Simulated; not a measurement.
A bare Pt wire along [111], 13 atoms a period, relaxed period 6.319 Å, atoms relaxed at each strain.

| strain | energy (meV a period) | axial force (nN) |
|---|---|---|
| -0.015 | +35.2 | -1.22 |
| +0.015 | +34.3 | +1.12 |

The numbers are results of PBE (plane waves to 420 eV, PAW), not measurements. Mesh 1×1×10. No spin polarisation, so a magnetic state wasn't tested. Periodic along z alone, with about 11 Å of vacuum beside it. An idealised model, cut from the bulk lattice. Symmetry and one short period hold its shape; lower forms weren't sought. Values not marked SOC lack spin–orbit coupling. Buckling under compression is shut out by symmetry and the short period. Energies are free energies at a Fermi–Dirac width of 0.05 eV, from the unstrained cell.

Largest distance between nuclei across the axis 5.4 Å.

Q: Work out the axial stiffness dF/dε in two ways, and what it means for a modulus.

A: From the forces: (+1.12 − (-1.22))/0.030 = 78.0 nN. From the energies: (E₊ + E₋)/(ε² c) = 0.0695 eV/(0.015² × 6.319 Å) = 48.88 eV/Å = 78.3 nN. The two agree to within 1 %. A modulus needs an area, which is a convention at this size: a disc as wide as the nuclei (5.4 Å) gives 341 GPa, one 2.5 Å wider 159 GPa.
